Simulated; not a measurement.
A computed series for CsPbF3: carrier doping

Take CsPbF3 in the cubic perovskite structure (space group Pm-3m, No. 221; a = 4.8142 Å) as the base.

Carriers are added at fixed cell with a uniform background; the Fermi–Dirac width is that of 300 K.

Calculations: PBEsol, without spin-orbit coupling.

Candidates:
(a) electrons 3.0×10^21 cm⁻³
(b) holes 2.0×10^21 cm⁻³
(c) holes 5.0×10^21 cm⁻³

Notes on the quantities. Fermi level from band edge: Fermi level relative to the doped band's edge (positive inside the band; to 0.05 eV).

Question: Order them by Fermi level from band edge, lowest first.

Answer: (a) electrons 3.0×10^21 cm⁻³ (+0.55 eV), (b) holes 2.0×10^21 cm⁻³ (+0.95 eV), (c) holes 5.0×10^21 cm⁻³ (+1.35 eV)

Carriers are added with a uniform compensating background; total energy and stress of such cells depend on the potential's zero and are not compared; many-body gap narrowing is missing at this level. Stability against distortions was not tested. Many cubic perovskites are stable only at high temperature; tilts and polar distortions were not tested.
